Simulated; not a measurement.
Consider this model of molten silicon oxynitride (Si24O36N8). The frame is taken from the liquid, at a set temperature of 3300 K (mean kinetic temperature of the stretch 3335 K), run with the CHGNet potential and a short-range wall. O and N atoms were pushed apart under 1.9 Å during the dynamics, to hinder bonds among them. The volume is set by the preparation, not predicted. It is a model cell: composition and starting density were chosen by hand, and all elements were melted together. The stretch lasted under a few ps.

```yaml
crystal:
  lattice:
    - [9.34439, 0.00000, 0.00000]
    - [0.00000, 9.34439, 0.00000]
    - [0.00000, 0.00000, 9.34439]
  atoms:
    - { symbol: Si, position: [0.83811, 0.00245, 0.11356] }
    - { symbol: Si, position: [0.02573, 0.09373, 0.33424] }
    - { symbol: Si, position: [0.53635, 0.29808, 0.67510] }
    - { symbol: Si, position: [0.23695, 0.39847, 0.61680] }
    - { symbol: Si, position: [0.08960, 0.52890, 0.88563] }
    - { symbol: Si, position: [0.35688, 0.40623, 0.02433] }
    - { symbol: Si, position: [0.03457, 0.65167, 0.51657] }
    - { symbol: Si, position: [0.20448, 0.32336, 0.27904] }
    - { symbol: Si, position: [0.51919, 0.84765, 0.75770] }
    - { symbol: Si, position: [0.31011, 0.76977, 0.56345] }
    - { symbol: Si, position: [0.56968, 0.67550, 0.05224] }
    - { symbol: Si, position: [0.13852, 0.98932, 0.08996] }
    - { symbol: Si, position: [0.91842, 0.39200, 0.43784] }
    - { symbol: Si, position: [0.07378, 0.82774, 0.90994] }
    - { symbol: Si, position: [0.83032, 0.58644, 0.92322] }
    - { symbol: Si, position: [0.39384, 0.59095, 0.33530] }
    - { symbol: Si, position: [0.75792, 0.70724, 0.57709] }
    - { symbol: Si, position: [0.56919, 0.98302, 0.57000] }
    - { symbol: Si, position: [0.24753, 0.00758, 0.78566] }
    - { symbol: Si, position: [0.62950, 0.48201, 0.44063] }
    - { symbol: Si, position: [0.40670, 0.03817, 0.97788] }
    - { symbol: Si, position: [0.48893, 0.91223, 0.25176] }
    - { symbol: Si, position: [0.99065, 0.12297, 0.64623] }
    - { symbol: Si, position: [0.69479, 0.14023, 0.84737] }
    - { symbol: O, position: [0.86883, 0.09320, 0.25056] }
    - { symbol: O, position: [0.37418, 0.33650, 0.70832] }
    - { symbol: O, position: [0.77934, 0.62644, 0.73889] }
    - { symbol: O, position: [0.72182, 0.64208, 0.42642] }
    - { symbol: O, position: [0.08985, 0.90091, 0.76896] }
    - { symbol: O, position: [0.50075, 0.77468, 0.89241] }
    - { symbol: O, position: [0.77778, 0.13404, 0.99561] }
    - { symbol: O, position: [0.66466, 0.31709, 0.79109] }
    - { symbol: O, position: [0.28199, 0.27952, 0.46549] }
    - { symbol: O, position: [0.36143, 0.30766, 0.17808] }
    - { symbol: O, position: [0.40803, 0.22042, 0.92771] }
    - { symbol: O, position: [0.21893, 0.69290, 0.42873] }
    - { symbol: O, position: [0.57304, 0.47595, 0.59539] }
    - { symbol: O, position: [0.16405, 0.67927, 0.97893] }
    - { symbol: O, position: [0.66295, 0.15799, 0.62724] }
    - { symbol: O, position: [0.73132, 0.61519, 0.06307] }
    - { symbol: O, position: [0.99703, 0.01754, 0.00037] }
    - { symbol: O, position: [0.05742, 0.92465, 0.24716] }
    - { symbol: O, position: [0.44719, 0.55067, 0.00157] }
    - { symbol: O, position: [0.43766, 0.03202, 0.15653] }
    - { symbol: O, position: [0.52557, 0.47842, 0.31248] }
    - { symbol: O, position: [0.16089, 0.13562, 0.16747] }
    - { symbol: O, position: [0.07028, 0.05504, 0.49819] }
    - { symbol: O, position: [0.73709, 0.36919, 0.38604] }
    - { symbol: O, position: [0.27144, 0.50146, 0.28836] }
    - { symbol: O, position: [0.47031, 0.70918, 0.50803] }
    - { symbol: O, position: [0.50863, 0.95847, 0.41675] }
    - { symbol: O, position: [0.91007, 0.78717, 0.52746] }
    - { symbol: O, position: [0.15233, 0.13849, 0.72867] }
    - { symbol: O, position: [0.03532, 0.27571, 0.32219] }
    - { symbol: O, position: [0.95963, 0.69641, 0.91319] }
    - { symbol: O, position: [0.87430, 0.07481, 0.77325] }
    - { symbol: O, position: [0.96740, 0.35629, 0.59893] }
    - { symbol: O, position: [0.70280, 0.88188, 0.21059] }
    - { symbol: O, position: [0.23070, 0.41655, 0.91409] }
    - { symbol: O, position: [0.94877, 0.43737, 0.90755] }
    - { symbol: N, position: [0.98745, 0.55384, 0.39323] }
    - { symbol: N, position: [0.41337, 0.75782, 0.19311] }
    - { symbol: N, position: [0.23303, 0.65786, 0.71637] }
    - { symbol: N, position: [0.65636, 0.84712, 0.64158] }
    - { symbol: N, position: [0.26235, 0.91436, 0.97671] }
    - { symbol: N, position: [0.56588, 0.01275, 0.87228] }
    - { symbol: N, position: [0.38752, 0.92790, 0.66083] }
    - { symbol: N, position: [0.15231, 0.53377, 0.68335] }
```

The numbers are results of PBE, scalar-relativistic without spin-orbit coupling (plane waves to 420 eV, PAW), not measurements. Sampling: the zone centre alone; Fermi-Dirac width 0.1 eV; no spin polarisation.

### Question
What static pressure (without the ions' kinetic part) does the frame have on this sampling and cutoff?

### Answer
5.86 GPa

### Question
What forces act on the atoms?

### Answer

```csv
atom,Fx,Fy,Fz
Si1,-3.72,0.53,-0.83
Si2,-0.03,-3.77,-4.42
Si3,3.20,3.27,-0.44
Si4,2.75,-6.73,-3.57
Si5,6.21,2.08,0.25
Si6,2.26,-4.60,0.50
Si7,2.80,3.34,0.85
Si8,6.12,0.40,1.32
Si9,3.50,3.56,-0.34
Si10,0.27,-3.95,1.43
Si11,-6.82,2.04,-0.18
Si12,0.86,-1.22,5.67
Si13,-0.78,2.15,-2.17
Si14,2.09,-5.32,4.80
Si15,-0.40,-1.59,-5.06
Si16,2.96,7.42,0.38
Si17,0.99,1.65,3.02
Si18,1.25,3.75,-0.88
Si19,-0.83,-0.74,-0.72
Si20,2.70,3.67,-0.57
Si21,3.56,4.22,0.32
Si22,4.85,-3.72,0.66
Si23,0.30,0.92,2.48
Si24,1.91,0.41,-1.53
O25,0.35,2.32,3.20
O26,-0.98,0.39,-0.82
O27,-0.03,-1.10,1.34
O28,-2.05,-2.29,-0.14
O29,1.81,2.16,-5.39
O30,0.49,-7.20,8.47
O31,-0.22,-0.59,3.65
O32,0.11,-0.50,3.74
O33,-2.10,2.45,-0.58
O34,-1.95,0.67,-1.49
O35,-0.33,-0.44,2.18
O36,-1.48,2.58,2.08
O37,-1.48,-3.70,2.71
O38,1.59,-1.15,0.26
O39,-4.60,-3.52,-3.18
O40,0.32,-0.65,-0.95
O41,-2.34,-3.12,-1.51
O42,1.28,-0.36,-0.57
O43,2.03,-0.99,1.01
O44,-0.88,3.43,-3.02
O45,-2.04,1.04,-1.83
O46,0.83,4.14,2.85
O47,-2.02,0.58,0.10
O48,6.21,-3.30,0.34
O49,-7.23,-4.18,-1.90
O50,-2.99,-1.71,-1.79
O51,-0.46,1.58,-1.73
O52,2.47,-1.02,1.71
O53,-0.64,2.51,-0.44
O54,-1.38,2.40,1.26
O55,-4.95,1.44,-1.11
O56,-0.51,1.39,-3.10
O57,0.22,-4.21,0.79
O58,-0.19,1.16,-2.80
O59,-3.69,0.82,0.25
O60,-3.54,1.10,1.24
N61,-2.00,-5.55,-2.78
N62,2.58,-3.56,1.14
N63,2.56,3.78,-1.62
N64,0.45,0.39,-0.01
N65,-0.88,1.98,-0.94
N66,-1.03,-0.96,-1.53
N67,-2.85,0.15,-0.75
N68,-4.46,3.89,0.66
```
(forces in eV/Å)
